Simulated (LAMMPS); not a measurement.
Molecular dynamics of Mo (bcc), 1024 atoms, at 100 K and 0 GPa, heated as the crystal.

All values are model results, not measurements: classical MD, pair style meam, file MoCoNiVFeAlCr_2nn.meam, run in LAMMPS.

The state found comes out as crystal; no diffusion seen in 30 ps, the density is 10.2112 ± 0.0001 g/cm³ and the volume per atom is 15.6034 ± 0.0001 Å³. The enthalpy per atom is -6.7840 ± 0.0001 eV, the first peak of g(r) is 2.73 Å, height 15.5 and the coordination number comes out as 14.0 (counted to 3.82 Å). The mean frequency of the velocity spectrum is 7.1 THz and the cost comes out as very roughly 22 core-minutes.

Potential: file MoCoNiVFeAlCr_2nn.meam of the LAMMPS distribution; its header cites Wang, J., Kwon, H., Kim, H.S. et al. A neural network model for high entropy alloy design. npj Comput Mater 9, 60 (2023).

States go by the mean squared displacement: a species diffuses where it passes 1.5 Å², still rises and gives D over 1e-6 cm²/s; a crystal has left its structure where atoms lie 0.35 Å off their sites on average or a cubic box changes its shape by 3 %.

The ± values are statistical; the model's systematic error is not in them.

| r (Å) | g(r) |
|---|---|
| 2.580 | 0.000 |
| 2.620 | 0.033 |
| 2.660 | 1.66 |
| 2.700 | 12.2 |
| 2.740 | 15.5 |
| 2.780 | 3.79 |
| 2.820 | 0.193 |
| 2.860 | 0.001 |
| 2.900 | 0.000 |
| 2.940 | 0.000 |
| 2.980 | 0.000 |
| 3.020 | 0.005 |
| 3.060 | 0.277 |
| 3.100 | 3.20 |
| 3.140 | 8.78 |
| 3.180 | 5.58 |
| 3.220 | 0.918 |
| 3.260 | 0.030 |
| 3.300 | 0.000 |
| 3.340 | 0.000 |
| 3.380 | 0.000 |
| 3.420 | 0.000 |
| 3.460 | 0.000 |
| 3.500 | 0.000 |
| 3.540 | 0.000 |
| 3.580 | 0.000 |
| 3.620 | 0.000 |
| 3.660 | 0.000 |
| 3.700 | 0.000 |
| 3.740 | 0.000 |
| 3.780 | 0.000 |
| 3.820 | 0.000 |
| 3.860 | 0.000 |
| 3.900 | 0.000 |
| 3.940 | 0.000 |
| 3.980 | 0.000 |
| 4.020 | 0.000 |
| 4.060 | 0.000 |
| 4.100 | 0.000 |
| 4.140 | 0.000 |
| 4.180 | 0.000 |
| 4.220 | 0.000 |
| 4.260 | 0.000 |
| 4.300 | 0.002 |
| 4.340 | 0.058 |
| 4.380 | 1.13 |
| 4.420 | 5.61 |
| 4.460 | 8.08 |
| 4.500 | 3.47 |
| 4.540 | 0.427 |
| 4.580 | 0.021 |
| 4.620 | 0.000 |
| 4.660 | 0.000 |
| 4.700 | 0.000 |
| 4.740 | 0.000 |
| 4.780 | 0.000 |
| 4.820 | 0.000 |
| 4.860 | 0.000 |
| 4.900 | 0.000 |
| 4.940 | 0.000 |
| 4.980 | 0.000 |
| 5.020 | 0.000 |
| 5.060 | 0.000 |
| 5.100 | 0.050 |
| 5.140 | 1.03 |
| 5.180 | 6.47 |
| 5.220 | 11.9 |
| 5.260 | 6.69 |
| 5.300 | 1.13 |
| 5.340 | 0.084 |
| 5.380 | 0.492 |
| 5.420 | 2.46 |
| 5.460 | 3.58 |
| 5.500 | 1.57 |
| 5.540 | 0.214 |
| 5.580 | 0.009 |
| 5.620 | 0.000 |
| 5.660 | 0.000 |
| 5.700 | 0.000 |
| 5.740 | 0.000 |
| 5.780 | 0.000 |
| 5.820 | 0.000 |
| 5.860 | 0.000 |
| 5.900 | 0.000 |
| 5.940 | 0.000 |
| 5.980 | 0.000 |
| 6.020 | 0.000 |
| 6.060 | 0.000 |
| 6.100 | 0.000 |
| 6.140 | 0.000 |
| 6.180 | 0.012 |
| 6.220 | 0.229 |
| 6.260 | 1.25 |
| 6.300 | 2.03 |
| 6.340 | 1.02 |
| 6.380 | 0.147 |
| 6.420 | 0.006 |
| 6.460 | 0.000 |

| frequency (THz) | spectral density (1/THz) |
|---|---|
| 0.4305 | 0.0001 |
| 0.6765 | 0.0000 |
| 0.9215 | 0.0010 |
| 1.167 | 0.0059 |
| 1.413 | 0.0078 |
| 1.659 | 0.0076 |
| 1.905 | 0.0112 |
| 2.151 | 0.0144 |
| 2.397 | 0.0166 |
| 2.643 | 0.0196 |
| 2.889 | 0.0314 |
| 3.135 | 0.0447 |
| 3.381 | 0.0450 |
| 3.627 | 0.0475 |
| 3.872 | 0.0535 |
| 4.117 | 0.0777 |
| 4.364 | 0.1239 |
| 4.610 | 0.1264 |
| 4.855 | 0.1258 |
| 5.101 | 0.1801 |
| 5.347 | 0.2246 |
| 5.592 | 0.2125 |
| 5.838 | 0.1656 |
| 6.085 | 0.1467 |
| 6.331 | 0.1405 |
| 6.576 | 0.1084 |
| 6.822 | 0.0973 |
| 7.067 | 0.1229 |
| 7.313 | 0.1253 |
| 7.559 | 0.1144 |
| 7.806 | 0.1192 |
| 8.052 | 0.0988 |
| 8.296 | 0.0752 |
| 8.543 | 0.0872 |
| 8.788 | 0.1163 |
| 9.035 | 0.1129 |
| 9.280 | 0.0859 |
| 9.526 | 0.0897 |
| 9.771 | 0.1410 |
| 10.02 | 0.1990 |
| 10.26 | 0.2028 |
| 10.51 | 0.1708 |
| 10.76 | 0.1137 |
| 11.00 | 0.0408 |
| 11.25 | 0.0058 |
| 11.49 | 0.0018 |
| 11.74 | 0.0012 |
| 11.98 | 0.0009 |
